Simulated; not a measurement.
Subject: the surface energy of the Ru(0001) slab, the mean of its two faces. Reaction: 7 Ru (hcp) → cell A.

Cell A: a slab of Ru (hcp, P6₃/mmc) cut along (0001), 7 atoms, hexagonal cell of 2.72 Å (6.4 Å²), symmetry P-6m2 within 0.02 Å, 12.7 Å thick under 16 Å of vacuum, in-plane vectors held at the crystal's; planes from bottom to top: Ru × 7; all atoms within 0.5 Å of the crystal's sites, in a cell too small to show a reconstruction; spin state with PBE: run without spin, k-point mesh 19×19×1.
```
Ru
1.0
    2.72180     0.00000     0.00000
    1.36090     2.35714     0.00000
    0.00000     0.00000    28.88162
Ru
7
Cartesian
  0.00000   0.00000   8.07170
  2.72180   1.57143  10.13536
  0.00000   0.00000  12.28479
  2.72180   1.57143  14.44081
  0.00000   0.00000  16.59683
  2.72180   1.57143  18.74626
  0.00000   0.00000  20.80992
```

Reference: Ru (hcp, P6₃/mmc), 2 atoms in the cell, the relaxed perfect crystal repeated, atoms not moved again; spin state with PBE: run without spin, k-point mesh 19×19×11 on the run's own vectors.

Plane-wave PAW calculations with the program, its PAW set soft_1, cutoff 420 eV, 500 eV for r2SCAN. The structures are at rest with PBE, within the held lattices; other levels are single points on them. Neutral cells; Fermi-Dirac smearing of at most 0.10 eV in the solids, energies taken to zero width. The lattices are those relaxed with PBE, so at other levels the solids can be strained, which adds to the spread. A dispersion term (D3(BJ), or D4 for r2SCAN) was computed beside these levels and is taken off wherever the name lacks it. No zero-point or thermal terms. No structure search was made; lower ones may exist. Values are for these cell sizes.

Task: What is the computed value (PBE)?

Result: 2.63 J/m², for 7 Ru (hcp) → cell A.

Task: List the value at the remaining levels and say how far they part.

Result: 
```csv
Level,value (J/m²),less PBE
PBE+D3(BJ),3.45,0.82
r2SCAN+D4,3.08,0.45
```

The levels shown span 0.82 J/m², from PBE (2.63) to PBE+D3(BJ) (3.45).
